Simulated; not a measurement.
Zinc-blende BN strained along [111] (R3m, not the layered rhombohedral phase), PBE, rigid bands: Condition of this run: uniaxial stress along [111] of 27 GPa (compression positive) (the target of the relaxation). band gap 4.36 eV, N_c = 2.15e19 cm⁻³ and N_v = 1.88e19 cm⁻³ at 300 K, conductivity masses of 0.389 mₑ (electrons) and 0.636 mₑ (holes), both averaged over directions. Take k_BT = 0.02585 eV.

**Question.** What thermal injection velocity √(2k_BT/πm) limits a ballistic channel?

**Answer.** 8.63e6 cm/s for electrons and 6.75e6 cm/s for holes, a ratio of √(m_h/m_e) = 1.28, for dilute carriers and the averaged masses. Under this stress holes are much lighter along [111] than across it, so their true velocity depends strongly on the channel's direction.

**Question.** A film of it is 5 nm thick. Estimate the confinement energies in an infinite well.

**Answer.** ħ²π²/(2m t²) = 0.376 eV·nm²/(m/mₑ × t²) gives 38.7 meV for electrons and 23.6 meV for holes, so the gap would widen to about 4.42 eV. Finite barriers and nonparabolic bands lower this, and with several valleys or bands the heaviest mass along the normal sets the lowest level, not this average.

**Question.** Find the intrinsic carrier density and the intrinsic Fermi level.

**Answer.** n_i = √(N_c N_v) exp(−E_g/2k_BT) = 2.01e19 × exp(−84.33) = 4.8e-18 cm⁻³. The level lies (k_BT/2) ln(N_v/N_c) = -2 meV from mid-gap (positive towards the conduction band). Each 0.1 eV added to the gap lowers n_i by a factor of 6.9.

Rigid, parabolic bands with the computed gap, which PBE puts too low, so the true n_i is far smaller; masses take one relaxation time for all states. Spin-orbit coupling is left out. Geometry: cell and atoms relaxed with PBEsol.
